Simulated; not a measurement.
A 16-atom cell of Cd(Se,Te) started in the zinc blende structure, site fractions Se 0.375, Te 0.625, short-range order -0.07 in the first shell of the mixed sites (0 is random, a negative value favours unlike neighbours), space group R3m at the end, an ordered arrangement that its symmetry holds. The mixed sublattice has 8 sites.

The mixing enthalpy is taken against the end members in the zinc blende type (which need not be the stable form of CdSe), relaxed in the same cell and mesh.

The numbers are results of PBE (plane waves to 420 eV, PAW), not measurements. No spin–orbit coupling; with elements this heavy it can move edges by tenths of an eV. Its k-point mesh 4×4×4, Fermi–Dirac width 0.01 eV.

```json
[
 {"cell": "CdSe", "energy at zero smearing (eV)": "-109798.369", "PBE gap (eV)": "0.495"},
 {"cell": "CdTe", "energy at zero smearing (eV)": "-121882.709", "PBE gap (eV)": "0.583"},
 {"cell": "Cd8Se3Te5", "energy at zero smearing (eV)": "-117350.832", "PBE gap (eV)": "0.254"}
]
```

Problem. Work out the mixing enthalpy per mixed site and the interaction parameter Ω of a regular solution, and the gap bowing b.

Solution. With x = 5/8 of the second end member, ΔH = [-117350.832 − 3/8 × (-109798.369) − 5/8 × (-121882.709)] / 8 = 31 meV against the separate end members. Ω = ΔH / x(1 − x) = 133 meV. b = [0.375 × 0.495 + 0.625 × 0.583 − 0.254] / x(1 − x) = 1.3 eV, from this one cell.
